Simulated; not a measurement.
# Ag2O: energy against volume

Ag2O (cuprite, Pn-3m, 17.378 Å³/atom at rest, cube axes along x, y and z) under an equal strain ε along all three axes. PBEsol in a plane-wave DFT program (PAW, default set), 420 eV, 7×7×7 Γ-centred mesh, Fermi-Dirac smearing 0.05 eV; ions are relaxed within the symmetry of each cell.

Here V stands for volume and E for E less E0.

```csv
volume (Å³/atom),E less E0 (meV/atom),pressure (GPa)
15.861,?,?
16.457,14.87,5.50
16.760,6.41,3.48
17.067,1.53,1.65
17.378,0.00,-0.01
17.693,1.53,-1.51
18.011,5.93,-2.86
18.334,12.97,-4.09
```

Task: Using the third-order Birch-Murnaghan form, a cubic in V^(-2/3), estimate the missing E at V = 15.861 from the other rows, showing the fit.

Result: With u = V^(-2/3) - 0.149, the rows have u = 0.005561, 0.003692, 0.001856, 0.000051, -0.001724, -0.003463, -0.005177. Least squares gives E = -0.006 - 71.0·u + 481721·u² + 2174018·u³. Residuals (row less fit): 0.000, 0.002, -0.006, 0.008, -0.007, 0.003, -0.001; standard error 0.007 (degrees of freedom: 3). Its minimum lies at u = 0.000074, so V0 = (0.149074)^(-3/2) = 17.37. There d²E/du² = 964400 and d³E/du³ = 1.304e7, so B0 = (4/9) × 17.37^(-7/3) × 964400 × 0.160218 = 87.8 GPa (the last factor turns the table's units into GPa). At the withheld row, u = 0.009409, so E = -0.006 - 71.0 × 0.009409 + 481721 × 0.009409² + 2174018 × 0.009409³ = 43.783 meV/atom. The calculation gives 43.62 meV/atom, 0.163 meV/atom below the prediction (0.4 % of the range of E in the table). The row lies outside the fitted rows, so this is an extrapolation. From the scatter of the fitted rows alone, a prediction at this place has a standard error of 0.055 meV/atom, so the miss is 3.0 times that.

This level leaves no gap over 0.05 eV at linear strains ε of -0.60, 0.00, 0.60, 1.20 and 1.80 %, where the mesh may be coarse. The primitive cell can neither tilt nor turn polar against its symmetry, as such crystals can under strain. Other structures, which can take over under pressure, weren't tried. Rows are the converged runs of the series near zero and its far end; series whose fitted rows scatter by over a few per cent of the range, as at a crossing or softening among them, aren't shown in this form.
